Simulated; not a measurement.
Functionals compared on the (320) surface of fcc La in its 1x1 cell, outermost plane spacing 0.73 Å in the ideal cut, in the program (plane waves, PAW). The structure was relaxed with PBE; the other rows are single points on it, each with its references at the same level. Cutoff 420 eV (500 eV for r2SCAN).

Slab: 15 atoms, 10.3 Å thick at the start (thin: gaps and levels are the slab's own); k 8x4x1, smearing 0.1 eV, dipole-corrected; all atoms relaxed; held to the part of the start's symmetry that mesh and held atoms allow; no spin, no spin-orbit, no U. These notes are the PBE run's.

| functional | surface energy (J/m²) | work function of the top face (eV) | rough cost of the single point |
|---|---|---|---|
| PBE | 0.84 | 2.82 | – |
| LDA | 0.99 | 3.03 | about 5 core-minutes (a rough figure) |
| PBEsol | 0.95 | 2.87 | around 4 core-minutes (rough) |
| RPBE | … | … | around 4 core-minutes (rough) |
| r2SCAN | 0.87 | 2.80 | about 8 core-minutes (a rough figure) |

**Question.** Some entries are withheld; supply them.

**Answer.** 
- RPBE, surface energy (J/m²): 0.75
- RPBE, work function of the top face (eV): 2.69

The program is a quantum-chemistry and plane-wave code.
